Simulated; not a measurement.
We consider rutile MgH₂, described by r²SCAN (plane waves, PAW).

Total energies, extrapolated to zero smearing (they compare only within this program, potentials and cutoff; free atoms with spin allowed, lowest state found):

| system | energy (eV/atom) |
|---|---|
| rutile MgH₂, relaxed | -653.0316 |
| free Mg atom | -1924.6964 |
| free H atom | -13.6103 |

**Question.** Work out the cohesive energy per atom.

**Answer.** E_coh = [1 × (-1924.6964) + 2 × (-13.6103)]/3 − (-653.0316) = 2.39 eV/atom. The reference value is 2.26 ± 0.003 eV/atom (measured, 0 K, zero-point energy not removed; as tabulated in Pozzo and Alfè (2008), arXiv:0801.2865), a difference of +0.13 eV/atom. The calculated value is static: it leaves out zero-point energy, which is large in a hydride and would lower it, so the difference isn't the functional's error alone.

The PAW data were made under PBE.
